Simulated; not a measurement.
## Worked example: self-consistent single point of GaN (Fm-3m, 2 atoms in the cell) in the unnamed code

Level of theory: PBEsol, default PAW files made with PBE (plane waves; the unnamed code).

Input:

Unnamed-code input:
```yaml
crystal:
  lattice:
    - [0.00000000, 2.14164100, 2.14164100]
    - [2.14164100, 0.00000000, 2.14164100]
    - [2.14164100, 2.14164100, 0.00000000]
  atoms:
    - { symbol: Ga, position: [0.00000000, 0.00000000, 0.00000000] }
    - { symbol: N, position: [0.50000000, 0.50000000, 0.50000000] }
basis:
  ecutwfc: 30.9 Ry
kpoints:
  mp_grid: { grid: [10, 10, 10] }
hamiltonian:
  xc: pbesol
  pseudopotentials: { kind: paw }
scf:
  occupations: { method: fermi_dirac, width: 0.0007 Ry }
output:
  forces: true
  eigenvalues: true
  stress: true
```

The program printed (abridged):

```
WARN dft: RAYON_NUM_THREADS=1 ignored (pool sized by the plan → 1); use --threads N
Pseudopotentials: kind: paw
Pseudopotential: Ga, paw, valence charge 13
Pseudopotential: N, paw, valence charge 5
Crystal: 2 atoms, lattice volume = 19.646 Å³
Basis set: ecut = 420.4159175005146 eV, 387 PW (Γ), exchange–correlation on 48×48×48 points (8 copies of the dense FFT grid, shifted against one another)
Bands: 13, of which v1, the nominal top of the filled ones, is band 9 counted from 1 (8 counted from 0)
Symmetry: 48 space group operations
Space group: Fm-3m (ITA 225), of the structure as read, at distance tolerance 2.7e-5 Å
k-points: 47 of 1000
PAW frozen core: Ga, regenerated for the run's functional, and the local potential with it
PAW frozen core: N, regenerated for the run's functional, and the local potential with it
Initial density: superposition of atomic densities (neutral atoms: chi_scale 0, normalization atom), corrected by the library's trained network
Initial wavefunctions: pseudopotential atomic-orbital guess
Eigensolver: davidson
Functional: x = pbesol(κ = 0.804, μ = 0.12345679012345678), c = pbesol(β = 0.046)
SCF iter   1: F=—  HF=-4121.972891 eV  |F-HF|=—  |Δ(HF+E_count)|=         —  Δρ=1.25e-2  dr2=2.97e-2  ethr=1.77e-3  ⟨swp⟩=4.7  Hψ=3168  notcnv=0
all-band conjugate gradients solve this SCF's bands
preconditioner: auto → none
SCF iter   2: F=—  HF=-4121.965341 eV  |F-HF|=—  |Δ(HF+E_count)|=   7.55e-3  Δρ=4.62e-3  dr2=4.66e-3  ethr=1.65e-4  ⟨swp⟩=2.0  Hψ=1165  notcnv=0
SCF iter   3: F=—  HF=-4121.964154 eV  |F-HF|=—  |Δ(HF+E_count)|=   1.19e-3  Δρ=1.06e-3  dr2=9.17e-5  ethr=2.59e-5  ⟨swp⟩=2.2  Hψ=995  notcnv=0
SCF iter   4: F=—  HF=-4121.964066 eV  |F-HF|=—  |Δ(HF+E_count)|=   8.78e-5  Δρ=3.34e-4  dr2=8.17e-6  ethr=5.09e-7  ⟨swp⟩=2.0  Hψ=1161  notcnv=0
iter 5 did not close the SCF: its close was put off for the readings that it lacked (scf_convergence_deferred on its scf_iter line)
SCF iter   5: F=-4121.964066 eV  HF=-4121.964066 eV  |F-HF|=1.93e-8  |Δ(HF+E_count)|=   1.34e-7  Δρ=2.43e-5  dr2=6.87e-8  ethr=4.54e-8  ⟨swp⟩=2.0  Hψ=996  notcnv=0
SCF iter   6: F=-4121.964066 eV  HF=-4121.964066 eV  |F-HF|=1.55e-11  |Δ(HF+E_count)|=   9.93e-9  Δρ=3.56e-6  dr2=1.04e-9  ethr=3.82e-10  ⟨swp⟩=2.4  Hψ=1996  notcnv=0
SCF 1 converged in 6 iterations: F = -4121.964066 eV  dr2 = 1.04e-9
SCF converged after 6 iterations
Free energy (F): -4121.964066 eV
Harris-Foulkes:  -4121.964066 eV  (|F-HF|=1.55e-11)
Internal energy: -4121.964066 eV  (E = F + TS)
E sigma→0 (E₀):  -4121.964066 eV
Fermi energy:    12.486936 eV
--- Per-component energies (eV) ---
  E_band       = 33.779366
  E_kinetic    = 245.839048
  E_local      = -1700.455019  (includes V_loc(G=0)·N_el)
  E_nonlocal   = 477.865428
  E_hartree    = 793.388251
  E_xc         = -126.927650
  E_vxc        = -133.050517  (∫ρ·V_xc dr)
  E_paw        = -2079.328175  (= ΣΔE_a)
  E_vpaw       = -443.196573  (= ΣTr[D̂ρ^β])
  E_aug_tail   = -0.000095  (compensation charges beyond the density's cutoff)
  E_ewald      = -1733.236931
  E_core_change = 0.891077  (= ΣΔE_core)
  E_smearing   = -0.000000  (= −TS)
  E_closure    = 0.000000  (closes the sum)
  Σ components = -4121.964066   (vs F -4121.964066, Δ=0.00e0)
--- Forces (eV/Å), atoms counted from 1 ---
  atom   1  Ga    -0.00000000     0.00000000     0.00000000
  atom   2  N      0.00000000     0.00000000     0.00000000
  max |Σ_I F_I| component: 8.64e-30 eV/Å
--- Stress (GPa, compression-positive) ---
       -9.426565      -0.000000      -0.000000
        0.000000      -9.426565       0.000000
       -0.000000      -0.000000      -9.426565
  P = ⅓ Tr σ = -9.4266 GPa (-94.266 kbar)
  The stress holds the Pulay correction. Without it, at fixed plane waves, as pw.x and ABINIT print it: P = -10.0345 GPa
--- Band table (eV; the first three rows and the last of 47) ---
  k-point 0: bands = ["-4.5598", "-1.6833", "-1.6833", "-1.6833", "-1.5963", "-1.5963", "11.8768", "11.8768", "11.8768", "14.1289", "26.6283", "26.6283", "26.6283"]
  k-point 1: bands = ["-4.3719", "-1.6897", "-1.6745", "-1.6745", "-1.6071", "-1.6071", "10.6445", "11.8956", "11.8956", "15.1498", "24.2603", "25.7626", "25.7626"]
  k-point 2: bands = ["-3.8281", "-1.7055", "-1.6932", "-1.6932", "-1.5934", "-1.5934", "8.6404", "11.9537", "11.9537", "16.4299", "22.2273", "24.0459", "24.0459"]
  k-point 46: bands = ["-2.9426", "-1.7336", "-1.6386", "-1.6077", "-1.4292", "1.1236", "6.6148", "7.7860", "7.8723", "16.5594", "21.7480", "22.3757", "22.8462"]
```

The run converged in 6 iterations.

The starting cell comes from a database of computed structures (which also holds hypothetical and non-ambient phases and stackings), without a prior relaxation at this level. Its lattice was rescaled by up to half a per cent. With a pressure of about -9 GPa the cell is away from its equilibrium volume at this level. The unnamed code's pressure includes its estimate of the finite-basis (Pulay) stress. Without the estimate this run gives -10.03 GPa.
